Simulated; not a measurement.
# A computed series for MgS: response to strain

Take MgS in the rock salt structure (space group Fm-3m, No. 225; a = 5.129 Å) as the base. Axes: x, y, z lie along the cube axes.

Strains are applied to the cell and any free atomic positions relax; under biaxial strain the out-of-plane vector relaxes too.

The values are results of LDA/PAW, spin-orbit coupling left out, not measurements.

Candidates:
(a) biaxial strain +1.00 %, plane normal [001], relaxed out of plane
(b) biaxial strain +1.50 %, plane normal [001], relaxed out of plane
(c) biaxial strain −3.00 %, plane normal [001], relaxed out of plane
(d) biaxial strain −2.50 %, plane normal [001], relaxed out of plane

Problem. Order them by out-of-plane strain, lowest first.

Solution. (b) biaxial strain +1.50 %, plane normal [001], relaxed out of plane (-0.77 %), (a) biaxial strain +1.00 %, plane normal [001], relaxed out of plane (-0.52 %), (d) biaxial strain −2.50 %, plane normal [001], relaxed out of plane (+1.36 %), (c) biaxial strain −3.00 %, plane normal [001], relaxed out of plane (+1.65 %)

Whether these cells are dynamically stable was not tested.
